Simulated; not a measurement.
Consider MgS in the rock salt structure (space group Fm-3m, No. 225; a = 5.203 Å).

The other end (x = 1) is BeS in the rock salt structure (space group Fm-3m, No. 225; a hypothetical phase, not in the database extracts checked): 12.44 Å³/atom, gap 1.33 eV; this end may not be an ambient phase.

Calculations: r2SCAN (PAW, scalar-relativistic without spin-orbit coupling).

For the base:

Band gap: 3.46 eV
Shortest interatomic distance: 2.602 Å

Modification: a fraction x = 0.667 of the Mg sites is given to Be, ordered in a cell of 6 atoms (starting symmetry P-3m1) and fully relaxed.

Tabulated Pauling electronegativity and covalent radius: Mg 1.31, 1.41 Å; Be 1.57, 0.96 Å.

Starting cell:

```yaml
crystal:
  lattice:
    - [-2.41947, 0.00000, -2.41947]
    - [2.41947, -2.41947, 0.00000]
    - [-4.83893, -4.83893, 4.83893]
  atoms:
    - { symbol: S, position: [0.00000, 0.00000, 0.00000] }
    - { symbol: S, position: [0.33333, 0.66667, 0.66667] }
    - { symbol: S, position: [0.66667, 0.33333, 0.33333] }
    - { symbol: Mg, position: [0.66667, 0.33333, 0.83333] }
    - { symbol: Be, position: [0.00000, 0.00000, 0.50000] }
    - { symbol: Be, position: [0.33333, 0.66667, 0.16667] }
```

How does this affect the band gap, deviation of the volume from the linear, gap character and shortest interatomic distance?

The band gap decreases by 1.49 eV to 1.97 eV; the deviation of the volume from the linear (Vegard-type) interpolation comes out as -0.5 %; the gap character (in this cell's own zone, which can be folded) comes out as indirect, A–L (29 % along) → M; the shortest interatomic distance drops by 0.2701 Å, from 2.602 Å to 2.331 Å.

These are small ordered cells, not random alloys; other orderings at the same x differ. Stability against distortions was not tested. k-point labels follow each cell's own Brillouin zone.
